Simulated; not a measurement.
# SiO2 (C222₁, No. 20, 12 atoms in the cell; start mp-555891; a measured phase of this formula has another space group)

Method: r²SCAN (PAW).

Numerical settings: plane-wave cutoff 560 eV, 8×4×8 k mesh (along the axes of the cell as run), Fermi–Dirac smearing 0.01 eV, scalar-relativistic PAW data made under PBE.

Cell (relaxed at this level):

```
O2Si
1.0
    4.93756     0.00000    -0.02260
    0.00000     8.21558     0.00000
   -2.44835     0.00000     4.42178
Si O
4 8
Direct
  0.57435   0.93842   0.32782
  0.42565   0.43842   0.67218
  0.24651   0.06408   0.67218
  0.75349   0.56408   0.32782
  0.88043   0.04927   0.43644
  0.11957   0.54927   0.56356
  0.31054   0.00125   0.00001
  0.68946   0.50125   0.99999
  0.55601   0.45323   0.43643
  0.44399   0.95323   0.56357
  0.34557   0.25125   0.69116
  0.65443   0.75125   0.30884
```

For SiO2 (C222₁, No. 20, 12 atoms in the cell; start mp-555891; a measured phase of this formula has another space group), the band gap is 6.33 eV.

Computing time: around 3.0 core-minutes (rough).

A start named mp-… is a Materials Project structure, which need not be a measured phase.

The program is a quantum-chemistry and plane-wave code.
